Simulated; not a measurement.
A user runs the program on the (100) slab of Si2Ni (cut from a parent of space group no. 225; 12 atoms in the cell) and asks whether the run is sound. The aim is a self-consistent single point with DFT, PBE, plane waves, PAW files.

Cell that was meant: a = 3.8491 Å, b = 5.4434 Å, c = 25.4260 Å, α = 90.00°, β = 90.00°, γ = 135.00°.

Part of the input:

Input:
```yaml
  pseudopotentials:
    paw: { folder: ./paw }
    kind: paw
efield:
  axis: 1
  dipole_correction: true
scf:
  occupations:
    method: cold
[...]
output:
  forces: true
  eigenvalues: true
```

The program printed (abridged):

```
WARN basis.ecutwfc = 420 eV, the default
WARN dft: RAYON_NUM_THREADS=1 ignored (pool sized by the plan → 1); use --threads N
   [... lines left out ...]
Bands: 64, of which v1, the nominal top of the filled ones, is band 52 counted from 1 (51 counted from 0)
Symmetry: 2 space group operations
k-points: 16 of 49 (time reversal used)
Initial density: superposition of atomic densities (neutral atoms: chi_scale 0, normalization atom)
Initial wavefunctions: pseudopotential atomic-orbital guess
Eigensolver: davidson
Functional: x = pbe(κ = 0.804, μ = 0.2195149727645171), c = pbe(β = 0.06672455060314922)
SCF iter   1: F=—  HF=-28441.851765 eV  |F-HF|=—  |Δ(HF+E_count)|=         —  Δρ=9.57e-2  dr2=3.33e1  ethr=3.10e-3  p=8.365 e·Å  D=4.02e0 V/Å  ΔV_dip=-10.94 eV  dr2_dipole=1.04e1  V_vac-E_F(+/−)=-2.94/5.15 eV  ⟨swp⟩=12.1  Hψ=6183  notcnv=0
all-band conjugate gradients solve this SCF's bands
efield: sawtooth ramp at fractional position 0.7000 (placed from the atoms, in the widest stretch of the axis that holds none …
   [... lines left out ...]
WARN: efield: at this solve's end the planar-averaged density reaches 7.57e-1 e/Å³ inside the ramp window [0.3326, 0.1674] (bound 1e-5 e/Å³) …
SCF 1 converged in 14 iterations: F = -28434.222964 eV  dr2 = 7.62e-8
the forces of this run sum to 1.187e2 eV/Å along one axis, over √12 times 1.000e-2 eV/Å (the walk's relax.f_tol, or that key's default on a run that moves no …
Stability not checked (fill_not_monotonic)
Free energy (F): -28434.222964 eV
Internal energy: -28434.207471 eV  (E = F + TS)
E sigma→0 (E₀):  -28434.217799 eV
Entropy (-TS):   -0.015493 eV (-1.291 meV/atom)
Fermi energy:    2.570013 eV
   [... lines left out ...]
Levels:          The Fermi level and band energies are counted from a zero that moves with the ramp; work functions are not
   [... lines left out ...]
  atom   7  Si    -8.15682153    -8.15222357    -0.02313378
  atom   8  Si    -8.15222357    -8.15682153    -0.02313378
  atom   9  Si    -8.14962751    -8.16232220    -0.00790533
  atom  10  Si    -8.16232220    -8.14962751    -0.00790533
  atom  11  Si    -8.14953455    -8.18203457     1.14598569
  atom  12  Si    -8.18203457    -8.14953455     1.14598569
```

Question: Is anything amiss in this input, and did it matter?

Answer: The run is not sound. The fault is a dipole correction along a periodic direction. The correction puts a jump of the potential into the vacuum, so its axis must be the surface normal. To fix it, set the axis across the vacuum. The run converged in 14 iterations without an error; against the sound input the free energy goes up by 1.02 eV/atom and the largest force goes from 1.728 to 19.06 eV/Å.

The sound input it was made from differs as follows (other fixes are possible):
```diff
-efield:
-  axis: 1
-  dipole_correction: true
+  stress: true
```

With that input, the run converged in 14 iterations: free energy E − TS (on the zero of these files) -28446.4406 eV; Fermi level (on the code's own zero) 2.83 eV; pressure averaged over the cell with its vacuum -1.05 GPa; largest force (vector length) 1.728 eV/Å (DFT, PBE, plane waves, PAW files).

On the sound input: the starting cell comes from a database of computed structures (which also holds hypothetical and non-ambient phases and stackings), without a prior relaxation at this level. The slab is cut from that crystal, and its faces are unrelaxed. Its lattice was rescaled in the plane by a random factor within 2.5 % of one. Spin polarisation is off. Forces in this geometry exceed 1 eV/Å.
